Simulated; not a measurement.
Cubic perovskite RbCaF3 (cubic form, which distorts at low temperature) was calculated with PBE0 (plane waves, PAW).

Numerical settings: plane-wave cutoff 460 eV, 6×6×6 k mesh, Fermi–Dirac smearing 0.01 eV, scalar-relativistic PAW data made under PBE.

Equation-of-state points:

```csv
V (Å³/atom),E − E_lowest (meV/atom),P (GPa)
17.048,7.86,2.951
17.497,1.85,1.380
18.030,0.00,-0.220
18.394,1.60,-1.168
18.843,6.35,-2.198
```

Problem. Estimate the bulk modulus from the pressures at 17.497 and 18.394 Å³/atom, and compare it with a fit to all energies.

Solution. B = −V dP/dV. Between V = 17.497 and 18.394 Å³/atom, dP/dV = (-1.168 − (1.380))/(18.394 − 17.497) = -2.84 GPa per Å³/atom; at the midpoint 17.945 Å³/atom this gives B ≈ 51.0 GPa. The third-order Birch–Murnaghan fit gives V0 = 17.951 Å³/atom, B0 = 50.7 GPa, B′ = 4.6, which lies within 1 % of that estimate.

Note: the relaxation could not lower the start's symmetry, so the cell can be a saddle point above a distorted one.
